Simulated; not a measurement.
## B: isotropic strain +3.60 %

Consider B in a hypothetical non-icosahedral structure, not boron's ordinary phase (space group Cmce, No. 64; a = 2.9379 Å, b = 5.3244 Å, c = 3.2639 Å).

It is then changed as follows: an isotropic linear strain of +3.60 %; the atoms relax in the strained cell.

Computed with PBE, without spin-orbit coupling. Settings: 13×13×10 k-points, 0.05 eV Fermi–Dirac smearing.

Volume per atom: 7.10 Å³ (base 6.38 Å³)
Space group: Cmce (No. 64) (base Cmce (No. 64))
Shortest interatomic distance: 1.818 Å (base 1.762 Å)
Energy relative to the base (free energy F): +56 meV/atom
Pressure: -23.1 GPa (base 0.0 GPa)
Band gap: zero (base zero)
Largest internal atomic displacement: 0.007 Å

Relaxations can't break the symmetry they start with, and stability was not tested.
